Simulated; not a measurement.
A structure of Co-slab on MoS2 (a run towards one local minimum of the spacing) (MoS2 trigonal-prismatic (1H); layers strained to one cell; started ferromagnetic) off equilibrium:

```xyz
40
Lattice="6.3080 0.0000 0.0000 -3.1540 5.4629 0.0000 0.0000 0.0000 30.0050" Properties=species:S:1:pos:R:3 pbc="T T T"
S      1.5770     0.9105     9.0000
S      0.0000     3.6419     9.0000
S      4.7310     0.9105     9.0000
S      3.1540     3.6419     9.0000
Mo     0.0000     1.8210    10.5600
Mo    -1.5770     4.5524    10.5600
Mo     3.1540     1.8210    10.5600
Mo     1.5770     4.5524    10.5600
S      1.5770     0.9105    12.1200
S      0.0000     3.6419    12.1200
S      4.7310     0.9105    12.1200
S      3.1540     3.6419    12.1200
Co     0.9011     2.6014    15.0200
Co     0.4506     4.9426    15.0200
Co     3.1540     1.8210    15.0200
Co     2.7034     4.1622    15.0200
Co     5.4068     1.0405    15.0200
Co    -1.3517     3.3818    15.0200
Co     1.3517     0.2601    15.0200
Co     1.8023     1.5608    17.0150
Co     1.3517     3.9020    17.0150
Co     4.0551     0.7804    17.0150
Co     3.6045     3.1216    17.0150
Co     6.3080     0.0000    17.0150
Co    -0.4506     2.3412    17.0150
Co    -0.9011     4.6825    17.0150
Co     0.9011     2.6014    19.0100
Co     0.4506     4.9426    19.0100
Co     3.1540     1.8210    19.0100
Co     2.7034     4.1622    19.0100
Co     5.4068     1.0405    19.0100
Co    -1.3517     3.3818    19.0100
Co     1.3517     0.2601    19.0100
Co     1.8023     1.5608    21.0050
Co     1.3517     3.9020    21.0050
Co     4.0551     0.7804    21.0050
Co     3.6045     3.1216    21.0050
Co     6.3080     0.0000    21.0050
Co    -0.4506     2.3412    21.0050
Co    -0.9011     4.6825    21.0050
```
Starting moments (μB, in the order of the record's atoms S S S S Mo Mo Mo Mo S S S S Co Co Co Co Co Co Co Co Co Co Co Co Co Co Co Co Co Co Co Co Co Co Co Co Co Co Co Co): 0.0 0.0 0.0 0.0 0.0 0.0 0.0 0.0 0.0 0.0 0.0 0.0 1.7 1.7 1.7 1.7 1.7 1.7 1.7 1.7 1.7 1.7 1.7 1.7 1.7 1.7 1.7 1.7 1.7 1.7 1.7 1.7 1.7 1.7 1.7 1.7 1.7 1.7 1.7 1.7.

All values below come from PBE+D3(BJ) (plane waves to 420 eV, PAW). No spin–orbit coupling. Its k-point mesh 6×6×1, Fermi–Dirac width 0.05 eV. A dipole correction is on.

**Question.** What forces act on the atoms (eV/Å, in the order given)?

**Answer.** 
```json
[
 {"atom": "S1", "Fx": "-0.001", "Fy": "-0.004", "Fz": "-0.162"},
 {"atom": "S2", "Fx": "0.000", "Fy": "0.000", "Fz": "-0.164"},
 {"atom": "S3", "Fx": "0.004", "Fy": "0.001", "Fz": "-0.162"},
 {"atom": "S4", "Fx": "-0.003", "Fy": "0.003", "Fz": "-0.162"},
 {"atom": "Mo5", "Fx": "-0.003", "Fy": "-0.008", "Fz": "0.014"},
 {"atom": "Mo6", "Fx": "-0.006", "Fy": "0.007", "Fz": "0.014"},
 {"atom": "Mo7", "Fx": "0.000", "Fy": "0.000", "Fz": "0.105"},
 {"atom": "Mo8", "Fx": "0.009", "Fy": "0.002", "Fz": "0.014"},
 {"atom": "S9", "Fx": "-0.063", "Fy": "-0.106", "Fz": "0.567"},
 {"atom": "S10", "Fx": "0.000", "Fy": "0.000", "Fz": "0.527"},
 {"atom": "S11", "Fx": "0.123", "Fy": "-0.001", "Fz": "0.567"},
 {"atom": "S12", "Fx": "-0.060", "Fy": "0.107", "Fz": "0.567"},
 {"atom": "Co13", "Fx": "-0.008", "Fy": "0.050", "Fz": "-0.126"},
 {"atom": "Co14", "Fx": "-0.039", "Fy": "-0.032", "Fz": "-0.126"},
 {"atom": "Co15", "Fx": "0.000", "Fy": "0.000", "Fz": "-0.003"},
 {"atom": "Co16", "Fx": "0.115", "Fy": "-0.139", "Fz": "-0.440"},
 {"atom": "Co17", "Fx": "-0.178", "Fy": "-0.030", "Fz": "-0.440"},
 {"atom": "Co18", "Fx": "0.047", "Fy": "-0.018", "Fz": "-0.126"},
 {"atom": "Co19", "Fx": "0.063", "Fy": "0.170", "Fz": "-0.440"},
 {"atom": "Co20", "Fx": "-0.004", "Fy": "0.013", "Fz": "-0.624"},
 {"atom": "Co21", "Fx": "0.012", "Fy": "0.003", "Fz": "-0.605"},
 {"atom": "Co22", "Fx": "-0.009", "Fy": "-0.010", "Fz": "-0.624"},
 {"atom": "Co23", "Fx": "0.013", "Fy": "-0.003", "Fz": "-0.624"},
 {"atom": "Co24", "Fx": "0.000", "Fy": "0.000", "Fz": "-0.607"},
 {"atom": "Co25", "Fx": "-0.003", "Fy": "-0.012", "Fz": "-0.605"},
 {"atom": "Co26", "Fx": "-0.008", "Fy": "0.009", "Fz": "-0.605"},
 {"atom": "Co27", "Fx": "-0.003", "Fy": "-0.003", "Fz": "0.518"},
 {"atom": "Co28", "Fx": "0.004", "Fy": "-0.001", "Fz": "0.518"},
 {"atom": "Co29", "Fx": "0.000", "Fy": "0.000", "Fz": "0.520"},
 {"atom": "Co30", "Fx": "0.002", "Fy": "0.004", "Fz": "0.524"},
 {"atom": "Co31", "Fx": "0.003", "Fy": "-0.004", "Fz": "0.524"},
 {"atom": "Co32", "Fx": "-0.001", "Fy": "0.004", "Fz": "0.518"},
 {"atom": "Co33", "Fx": "-0.005", "Fy": "0.000", "Fz": "0.524"},
 {"atom": "Co34", "Fx": "0.002", "Fy": "-0.001", "Fz": "0.089"},
 {"atom": "Co35", "Fx": "-0.001", "Fy": "-0.002", "Fz": "0.091"},
 {"atom": "Co36", "Fx": "0.000", "Fy": "0.002", "Fz": "0.089"},
 {"atom": "Co37", "Fx": "-0.002", "Fy": "-0.001", "Fz": "0.089"},
 {"atom": "Co38", "Fx": "0.000", "Fy": "0.000", "Fz": "0.085"},
 {"atom": "Co39", "Fx": "-0.001", "Fy": "0.002", "Fz": "0.091"},
 {"atom": "Co40", "Fx": "0.002", "Fy": "0.000", "Fz": "0.091"}
]
```
